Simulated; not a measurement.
We look at the energy of the reaction as written. Reaction: cell B + cell C → cell A. The sign is products less reactants.

Cell A: a slab of SnO (P4/nmm) cut along (001), 12 atoms, square cell of 3.84 Å (14.7 Å²), symmetry P4/nmm, 11.9 Å thick under 16 Å of vacuum, in-plane vectors held at the crystal's; planes from bottom to top: (Sn | O2 | Sn) × 3, in three layers with no bond between them; all atoms within 0.5 Å of the crystal's sites, so no reconstruction; spin state with PBE: run without spin, k-point mesh 8×8×1.
```
CELL_PARAMETERS angstrom
      3.83665     0.00000     0.00000
      0.00000     3.83665     0.00000
      0.00000     0.00000    27.76312
ATOMIC_POSITIONS crystal
  Sn 0.00000 0.50000 0.36963
  Sn 0.50000 0.00000 0.28547
  O  0.50000 0.50000 0.32759
  O  0.00000 0.00000 0.32759
  Sn 0.00000 0.50000 0.54174
  Sn 0.50000 0.00000 0.45826
  O  0.50000 0.50000 0.50000
  O  0.00000 0.00000 0.50000
  Sn 0.00000 0.50000 0.71453
  Sn 0.50000 0.00000 0.63037
  O  0.50000 0.50000 0.67241
  O  0.00000 0.00000 0.67241
```

Cell B: a slab of SnO (P4/nmm) cut along (001), 8 atoms, square cell of 3.84 Å (14.7 Å²), symmetry P4/nmm, 7.1 Å thick under 16 Å of vacuum, in-plane vectors held at the crystal's; planes from bottom to top: (Sn | O2 | Sn) × 2, in two layers with no bond between them; all atoms within 0.5 Å of the crystal's sites, so no reconstruction; spin state with PBE: run without spin, k-point mesh 8×8×1.
```yaml
crystal:
  lattice:
    - [3.83665, 0.00000, 0.00000]
    - [0.00000, 3.83665, 0.00000]
    - [0.00000, 0.00000, 23.00215]
  atoms:
    - { symbol: Sn, position: [0.00000, 0.50000, 0.44642] }
    - { symbol: Sn, position: [0.50000, 0.00000, 0.34484] }
    - { symbol: O, position: [0.50000, 0.50000, 0.39569] }
    - { symbol: O, position: [0.00000, 0.00000, 0.39569] }
    - { symbol: Sn, position: [0.00000, 0.50000, 0.65516] }
    - { symbol: Sn, position: [0.50000, 0.00000, 0.55358] }
    - { symbol: O, position: [0.50000, 0.50000, 0.60431] }
    - { symbol: O, position: [0.00000, 0.00000, 0.60431] }
```

Cell C: a layer of SnO (P4/nmm), 4 atoms, square cell of 3.84 Å (14.7 Å²), symmetry P4/nmm, 2.4 Å thick under 16 Å of vacuum, in-plane vectors held at the crystal's; planes from bottom to top: Sn | O2 | Sn; all atoms within 0.5 Å of the crystal's sites, so no reconstruction; spin state with PBE: run without spin, k-point mesh 8×8×1.
```
SnO
1.0
    3.83665     0.00000     0.00000
    0.00000     3.83665     0.00000
    0.00000     0.00000    18.24118
Sn O
2 2
Cartesian
  0.00000   1.91832  10.29749
  1.91832   0.00000   7.94369
  1.91832   1.91832   9.12059
  0.00000   0.00000   9.12059
```

All numbers come from an electronic-structure code, plane waves with PAW, the program's default PAW set, cutoff 420 eV, 500 eV for r2SCAN. The structures are at rest with PBE+D3(BJ), within the held lattices; other levels are single points on them. HSE06 runs on coarser k-point meshes, mended by the PBE difference between the two meshes. Neutral cells; Fermi-Dirac smearing of at most 0.05 eV in the solids, energies taken to zero width. The lattices are those relaxed with PBE+D3(BJ), so at other levels the solids can be strained, which adds to the spread. A dispersion term (D3(BJ), or D4 for r2SCAN) was computed beside these levels and is taken off wherever the name lacks it. Nuclei at rest; no vibrational terms. Cells are local rest points, mostly with their start's symmetry. The runs are scalar-relativistic, without spin-orbit coupling. Values are for these cell sizes.

### Question
What is the computed value (PBE)?

### Answer
-0.11 eV, for cell B + cell C → cell A.

### Question
List the value at the remaining levels and say how far they part.

### Answer
```json
[
 {"Functional": "PBE+D3(BJ)", "value (eV)": "-0.49", "less PBE": "-0.38"},
 {"Functional": "r2SCAN", "value (eV)": "-0.21", "less PBE": "-0.10"},
 {"Functional": "r2SCAN+D4", "value (eV)": "-0.39", "less PBE": "-0.28"},
 {"Functional": "HSE06", "value (eV)": "-0.14", "less PBE": "-0.03"}
]
```

The levels span 0.38 eV, from PBE+D3(BJ) (-0.49) to PBE (-0.11).
